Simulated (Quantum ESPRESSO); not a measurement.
**One base run on Ga (Cmce, 4 atoms in the cell) and variants with one or two settings moved**

```yaml
crystal:
  lattice:
    - [2.25503, -3.86585, 0.00000]
    - [2.25503, 3.86585, 0.00000]
    - [0.00000, 0.00000, 4.63568]
  atoms:
    - { symbol: Ga, position: [0.65570, 0.34430, 0.41540] }
    - { symbol: Ga, position: [0.34430, 0.65570, 0.58460] }
    - { symbol: Ga, position: [0.84430, 0.15570, 0.91540] }
    - { symbol: Ga, position: [0.15570, 0.84430, 0.08460] }
```

Base run A: PBE, PSlibrary ultrasoft (PBE) pseudopotentials (Quantum ESPRESSO 7.5), self-consistent single point.

Its settings: ecutwfc = 70 Ry; ecutrho = 420 Ry; occupations = smearing; smearing = fermi-dirac; degauss = 0.0073499 Ry; potentials = {Ga: Ga.pbe-dn-rrkjus_psl.1.0.0.UPF}; K_POINTS = automatic 5 5 4 0 0 0; conv_thr = 1e-11 Ry.

The starting cell comes from a database of computed structures (which also holds hypothetical and non-ambient phases and stackings), without a prior relaxation at this level. Its lattice was rescaled by a random factor within 2.5 % of one. Without a gap this mesh is coarse (it stands for a supercell whose shortest vector is 19 Å).

ΔF is the free energy per atom less that of run A. A dash stands where there is no value to compare (another energy zero or no entropy term, no result, no spin, no clean gap, or a mesh too coarse for one). Absolute energies have different zeros for different potentials, functionals, Hubbard and dispersion terms and are not compared across them.

Runs:
- B: ecutwfc: 70 Ry → 35 Ry; ecutrho: 420 Ry → 210 Ry
- C: lattice scaled by 1.03
- D: degauss: 0.0073499 Ry → 0.0147 Ry
- E: K_POINTS: automatic 5 5 4 0 0 0 → automatic 8 8 7 1 1 1
- F: smearing: fermi-dirac → marzari-vanderbilt; degauss: 0.0073499 Ry → 0.0147 Ry
- G: pseudopotentials: {Ga: Ga.pbe-dn-rrkjus_psl.1.0.0.UPF} → {Ga: Ga.pbe-dn-kjpaw_psl.1.0.0.UPF}
- H: input_dft: default → vdw-df2 [vdW-DF2]
- I: conv_thr: 1e-11 Ry → 0.0001 Ry

```tsv
run	ΔF (meV/atom)	pressure (GPa)	largest force (eV/Å)	k-points
A	0.00	0.04	0.050	27
B	224.4	0.23	0.071	27
C	20.5	-3.54	0.086	27
D	-9.9	0.19	0.050	27
E	21.4	0.20	0.023	80
F	3.0	0.06	0.044	27
G	–	-0.05	0.056	27
H	–	7.11	0.013	27
I	0.09	-0.20	0.085	27
```

Run H against A: The pressure goes from 0.04 to 7.11 GPa and the largest force goes from 0.050 to 0.013 eV/Å.

Run C against A: The free energy rises by 20.5 meV/atom, the pressure goes from 0.04 to -3.54 GPa and the largest force goes from 0.050 to 0.086 eV/Å.

Run G against A: The pressure moves little (0.04 to -0.05 GPa) and the largest force goes from 0.050 to 0.056 eV/Å.
